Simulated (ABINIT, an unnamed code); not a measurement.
An ABINIT input for a self-consistent single point of HfZrW₄ (F-43m, 6 atoms in the cell) (DFT, PBEsol, plane waves, norm-conserving pseudopotentials (PseudoDojo nc-sr-04 PBEsol standard)):

```
# HfZrW4, PseudoDojo nc-sr-04 PBEsol standard
pp_dirpath "./"
pseudos "Zr.upf, Hf.upf, W.upf"
acell 5.2906408191 5.2906408191 5.2906408191 Angstrom
rprim
         0.0000000000    0.7071067812    0.7071067812
         0.7071067812    0.0000000000    0.7071067812
         0.7071067812    0.7071067812   -0.0000000000
natom 6
ntypat 3
znucl 40 72 74
typat 1 2 3 3 3 3
xcart
         0.0000000000    0.0000000000    0.0000000000
        10.6043342086   10.6043342086   10.6043342086
         5.3025912777    5.3025912777    5.3025912777
         5.3025912777    8.8365210005    8.8365210005
         8.8365210005    8.8365210005    5.3025912777
         8.8365210005    5.3025912777    8.8365210005
ecut 37 Ha
ixc -116133
occopt 3
tsmear 0.00367493
nband 51
kptopt 1
ngkpt 7 7 7
nshiftk 1
shiftk 0 0 0
nstep 60
tolvrs 1.0e-12
prtwf 0
prtden 0
enunit 2
```

**Question.** Write the same calculation as an input for the unnamed code.

**Answer.** One input that does it (others would too):

Unnamed-code input:
```yaml
crystal:
  lattice:
    - [0.000000, 3.741048, 3.741048]
    - [3.741048, 0.000000, 3.741048]
    - [3.741048, 3.741048, 0.000000]
  atoms:
    - { symbol: Zr, position: [0.000000, 0.000000, 0.000000] }
    - { symbol: Hf, position: [0.750000, 0.750000, 0.750000] }
    - { symbol: W, position: [0.375030, 0.375030, 0.375030] }
    - { symbol: W, position: [0.874910, 0.375030, 0.375030] }
    - { symbol: W, position: [0.375030, 0.375030, 0.874910] }
    - { symbol: W, position: [0.375030, 0.874910, 0.375030] }
kpoints:
  mp_grid:
    grid: [7, 7, 7]
hamiltonian:
  xc: pbesol
  pseudopotentials:
    paw: { folder: ./paw }
    kind: paw
scf:
  occupations:
    method: fermi_dirac
    width: 0.1
output:
  forces: true
  eigenvalues: true
  stress: true
```

Basis settings and potentials, where a program has them, do not carry over. This input uses DFT, PBEsol, plane waves, PAW files made with PBE. Both were run: pressure 8.03 GPa in ABINIT and 7.84 in the unnamed code; largest force 0.015 eV/Å in ABINIT and 0.017 in the unnamed code. The unnamed code's pressure is the one without its finite-basis correction.

On ABINIT: the starting cell comes from a database of computed structures (which also holds hypothetical and non-ambient phases and stackings), without a prior relaxation at this level. Its lattice was rescaled by a random factor within 2.5 % of one. Spin polarisation is off. With a pressure of about 8 GPa the cell is away from its equilibrium volume at this level.

On the unnamed code: the starting cell comes from a database of computed structures (which also holds hypothetical and non-ambient phases and stackings), without a prior relaxation at this level. Its lattice was rescaled by a random factor within 2.5 % of one. Spin polarisation is off. With a pressure of about 8 GPa the cell is away from its equilibrium volume at this level.
